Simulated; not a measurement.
**Element substitutions in AlFe**

Consider AlFe in the CsCl type structure (space group Pm-3m, No. 221; ferromagnetic).

```
CELL_PARAMETERS angstrom
      2.84538     0.00000     0.00000
      0.00000     2.84538     0.00000
      0.00000     0.00000     2.84538
ATOMIC_POSITIONS crystal
  Al 0.00000 0.00000 0.00000
  Fe 0.50000 0.50000 0.50000
```

Each row replaces one element on all its sites; cell and atoms are relaxed.

Method: PBEsol (PAW; 420 eV plane waves; scalar-relativistic without spin-orbit coupling).

Base values:

- Volume per atom: 11.52 Å³

Task: The aim is a volume per atom between 7.09 Å³ and 7.80 Å³. Which of these changes reaches it?
(A) Al → B
(B) Fe → Ni
(C) Al → P

Result: A, Al → B. It gives 7.46 Å³; Fe → Ni gives 11.72 Å³; Al → P gives 10.38 Å³. Changes not listed may reach it too

The magnetic state is the one reached from the starting moments; the real material's order can differ, and small cells can't hold many antiferromagnetic ones. No phonon test of stability was made. As relaxed here, FeP and FeB are hypothetical phases, not in the database extracts checked. Seeded moments were not kept for Fe → Ni and Al → B. Spin-polarised in the final run: base and FeP; the other runs are not. An odd electron count without spin: AlNi and FeB.
